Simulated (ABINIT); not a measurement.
# A self-consistent single point of SrBi3 (Pm-3m, 4 atoms in the cell) with ABINIT

Method: PBEsol, norm-conserving pseudopotentials (PseudoDojo nc-sr-04 PBEsol standard) (plane waves; ABINIT).

Input:

```
# SrBi3, PseudoDojo nc-sr-04 PBEsol standard
pp_dirpath "./"
pseudos "Sr.upf, Bi.upf"
acell 3*1.0
rprim
         9.5425386732    0.0000000000    0.0000000000
         0.0000000000    9.5425386732    0.0000000000
         0.0000000000    0.0000000000    9.5425386732
natom 4
ntypat 2
znucl 38 83
typat 1 2 2 2
xcart
         0.0000000000    0.0000000000    0.0000000000
         2.5248470000    2.5248470000    0.0000000000
         0.0000000000    2.5248470000    2.5248470000
         2.5248470000    0.0000000000    2.5248470000
      Angstrom
ecut 68 Ry
occopt 7
tsmear 0.00367493
nband 36
kptopt 1
ngkpt 5 5 5
nshiftk 1
shiftk 0 0 0
nstep 80
toldfe 1.0e-09
prtwf 0
prtden 0
enunit 1
```

Output, abridged:

```
 Symmetries : space group Pm -3 m (#221); Bravais cP (primitive cubic)

 -outvars: echo values of preprocessed input variables --------
            acell      1.0000000000E+00  1.0000000000E+00  1.0000000000E+00 Bohr
             ecut      3.40000000E+01 Hartree
           enunit           1
              ixc     -116133
         kptrlatt        5    0    0      0    5    0      0    0    5
          kptrlen      4.77126934E+01
            natom           4
            nband          36
            ngfft          54      54      54
             nkpt          10
            nstep          80
             nsym          48
           ntypat           2
           occopt           7
            rprim      9.5425386732E+00  0.0000000000E+00  0.0000000000E+00
                       0.0000000000E+00  9.5425386732E+00  0.0000000000E+00
                       0.0000000000E+00  0.0000000000E+00  9.5425386732E+00
          spgroup         221
           toldfe      1.00000000E-09 Hartree
           tsmear      3.67493000E-03 Hartree
            typat      1  2  2  2
             xred      0.0000000000E+00  0.0000000000E+00  0.0000000000E+00
                       5.0000000000E-01  5.0000000000E-01  0.0000000000E+00
                       0.0000000000E+00  5.0000000000E-01  5.0000000000E-01
                       5.0000000000E-01  0.0000000000E+00  5.0000000000E-01
            znucl       38.00000   83.00000

== DATASET  1 ==================================================================

 Real(R)+Recip(G) space primitive vectors, cartesian coordinates (Bohr,Bohr^-1):
 R(1)=  9.5425387  0.0000000  0.0000000  G(1)=  0.1047939  0.0000000  0.0000000
 R(2)=  0.0000000  9.5425387  0.0000000  G(2)=  0.0000000  0.1047939  0.0000000
 R(3)=  0.0000000  0.0000000  9.5425387  G(3)=  0.0000000  0.0000000  0.1047939
 Unit cell volume ucvol=  8.6894399E+02 bohr^3
 Angles (23,13,12)=  9.00000000E+01  9.00000000E+01  9.00000000E+01 degrees

 getcut: wavevector=  0.0000  0.0000  0.0000  ngfft=  54  54  54
         ecut(hartree)=     34.000   => boxcut(ratio)=   2.15588

12 -116133 2 -1 1834                          pspcod,pspxc,lmax,lloc,mmax
     nproj     2     2     2     0

12 -116133 3 -1 1474                          pspcod,pspxc,lmax,lloc,mmax
     nproj     2     2     2     2

   7.79614916E+03                                ecore*ucvol(ha*bohr**3)

_setup2: Arith. and geom. avg. npw (full set) are    8227.304    8227.291

--- !BeginCycle
solver: {iscf: 7, nstep: 80, nline: 4, wfoptalg: 0, }
tolerances: {toldfe: 1.00E-09, }
...

     iter   Etot(hartree)      deltaE(h)  residm     vres2
 ETOT  1  -279.21096666660    -2.792E+02 1.378E-01 3.162E+01
 ETOT  2  -279.31296194837    -1.020E-01 4.066E-03 4.141E+00
 ETOT  3  -279.31343522187    -4.733E-04 1.189E-03 2.632E-01
 ETOT  4  -279.31349759265    -6.237E-05 7.088E-04 1.293E-02
 ETOT  5  -279.31350004404    -2.451E-06 4.798E-04 8.402E-05
 ETOT  6  -279.31350005322    -9.183E-09 2.652E-04 3.520E-06
 ETOT  7  -279.31350005359    -3.682E-10 1.699E-04 5.703E-08
 ETOT  8  -279.31350005359    -3.695E-12 1.848E-04 4.614E-10

 At SCF step    8, etot is converged :
  for the second time, diff in etot=  3.695E-12 < toldfe=  1.000E-09

 Cartesian components of stress tensor (hartree/bohr^3)
  sigma(1 1)=  6.19374098E-05  sigma(3 2)=  0.00000000E+00
  sigma(2 2)=  6.19374098E-05  sigma(3 1)=  0.00000000E+00
  sigma(3 3)=  6.19374098E-05  sigma(2 1)=  0.00000000E+00

 ----iterations are completed or convergence reached----

 reduced coordinates (array xred) for    4 atoms
       0.000000000000      0.000000000000      0.000000000000
       0.500000000000      0.500000000000      0.000000000000
       0.000000000000      0.500000000000      0.500000000000
       0.500000000000      0.000000000000      0.500000000000
 cartesian forces (eV/Angstrom) at end:
    1     -0.00000000000000    -0.00000000000000    -0.00000000000000
    2     -0.00000000000000    -0.00000000000000    -0.00000000000000
    3     -0.00000000000000    -0.00000000000000    -0.00000000000000
    4     -0.00000000000000    -0.00000000000000    -0.00000000000000
 frms,max,avg= 0.0000000E+00 0.0000000E+00   0.000E+00  0.000E+00  0.000E+00 e/A
 length scales=  1.000000000000  1.000000000000  1.000000000000 bohr
              =  0.529177208590  0.529177208590  0.529177208590 angstroms
 Fermi (or HOMO) energy (eV) =   6.20385   Average Vxc (eV)= -10.29964
 Eigenvalues (   eV  ) for nkpt=  10  k points:
 kpt#   1, nband= 36, wtk=  0.00800, kpt=  0.0000  0.0000  0.0000 (reduced coord)
 -29.32852  -16.44679  -16.44679  -16.44679  -16.43596  -16.36717  -16.36717  -16.34449
 -16.34449  -16.34449  -16.32866  -16.32866  -16.26252  -16.25811  -16.25811  -16.25811
 -11.39214  -11.39214  -11.39214   -6.28841   -3.22466   -3.22466    2.94674    2.94674
   2.94674    6.70862    6.70862    6.70862    7.72537    8.32239    8.32239    9.01188
   9.01188    9.02065    9.09813    9.09813
 prteigrs : prtvol=0 or 1, do not print more k-points.

--- !EnergyTerms
comment             : Components of total free energy in Hartree
kinetic             :  1.26299557799353E+02
hartree             :  5.40079300694863E+01
xc                  : -7.20043044464428E+01
Ewald energy        : -1.83891263780201E+02
psp_core            :  8.97198117807150E+00
local_psp           : -1.71884785664849E+02
non_local_psp       : -4.08120080429789E+01
internal            : -2.79312892887561E+02
'-kT*entropy'       : -6.07166031661746E-04
total_energy        : -2.79313500053592E+02
total_energy_eV     : -7.60050686723843E+03
band_energy         : -2.20103564880180E+01
...

-Cartesian components of stress tensor (GPa)         [Pressure= -1.8223E+00 GPa]
- sigma(1 1)=  1.82226120E+00  sigma(3 2)=  0.00000000E+00
- sigma(2 2)=  1.82226120E+00  sigma(3 1)=  0.00000000E+00
- sigma(3 3)=  1.82226120E+00  sigma(2 1)=  0.00000000E+00

 Calculation completed.
```

The run converged in 8 iterations.

The starting cell comes from a database of computed structures (which also holds hypothetical and non-ambient phases and stackings), without a prior relaxation at this level. Its lattice was rescaled by a random factor within 2.5 % of one.

Cost on one core of a shared machine: roughly 1 min.
